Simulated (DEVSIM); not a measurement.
Structure: Cr/Ta2O5/p-Si capacitor, at 300 K.

```
layer (left to right)  material  thickness (nm)  Na (cm⁻³)
---------------------  --------  --------------  ---------
1                         Ta2O5            8.40          -
2                            Si            6300     8.2e15
```

Metal gate on the left, work function 4.5 eV. Fixed charge at the semiconductor interface -1.4e11 cm⁻² (in units of +e); no interface traps.

This is a model device: material constants are rounded textbook-type values typed into the input, and sizes, dopings and lifetimes were drawn at random. Values at 300 K.

| parameter | Ta2O5 | Si |
|---|---|---|
| gap (eV) | 4.4 | 1.124 |
| affinity (eV) | 3.3 | 4.05 |
| permittivity | 24 | 11.7 |
| Nc (cm⁻³) | - | 2.86e19 |
| Nv (cm⁻³) | - | 3.1e19 |

Model (solved in DEVSIM): 1D Poisson equation in equilibrium, Boltzmann statistics, complete ionisation; no quantum confinement or tunnelling. Metal contacts follow the ideal Schottky-Mott rule: no Fermi-level pinning, no interface dipoles.

### Question
Tabulate band edges, carrier densities and field at 0.0 V on the gate.

### Answer
Energies count from the Fermi level of the right contact; mesh points crowd at the junctions.

| x (μm) | Ec (eV) | Ev (eV) | n (cm⁻³) | p (cm⁻³) | field (V/cm) |
|---|---|---|---|---|---|
| 0.000 | 1.200 | -3.200 | < 1e2 | < 1e2 | 26000 |
| 0.001360 | 1.204 | -3.196 | < 1e2 | < 1e2 | 26000 |
| 0.003858 | 1.210 | -3.190 | < 1e2 | < 1e2 | 26000 |
| 0.006614 | 1.217 | -3.183 | < 1e2 | < 1e2 | 26000 |
| 0.008481 | 0.472 | -0.652 | 3.3e11 | 3.5e8 | 32000 |
| 0.01014 | 0.478 | -0.646 | 2.7e11 | 4.3e8 | 32000 |
| 0.01400 | 0.490 | -0.634 | 1.7e11 | 6.9e8 | 32000 |
| 0.02792 | 0.533 | -0.591 | 3.2e10 | 3.6e9 | 30000 |
| 0.05550 | 0.611 | -0.513 | 1.6e9 | 7.3e10 | 26000 |
| 0.1198 | 0.754 | -0.370 | 6100000 | 1.9e13 | 18000 |
| 0.2699 | 0.897 | -0.227 | 24000 | 4.8e15 | 2800 |
| 0.8110 | 0.911 | -0.213 | 14000 | 8.2e15 | ≈ 0 |
| 1.883 | 0.911 | -0.213 | 14000 | 8.2e15 | ≈ 0 |
| 3.987 | 0.911 | -0.213 | 14000 | 8.2e15 | ≈ 0 |
| 5.576 | 0.911 | -0.213 | 14000 | 8.2e15 | ≈ 0 |
| 5.995 | 0.911 | -0.213 | 14000 | 8.2e15 | ≈ 0 |
| 6.175 | 0.911 | -0.213 | 14000 | 8.2e15 | ≈ 0 |
| 6.252 | 0.911 | -0.213 | 14000 | 8.2e15 | ≈ 0 |
| 6.291 | 0.911 | -0.213 | 14000 | 8.2e15 | ≈ 0 |
| 6.301 | 0.911 | -0.213 | 14000 | 8.2e15 | ≈ 0 |
| 6.306 | 0.911 | -0.213 | 14000 | 8.2e15 | ≈ 0 |
| 6.308 | 0.911 | -0.213 | 14000 | 8.2e15 | ≈ 0 |
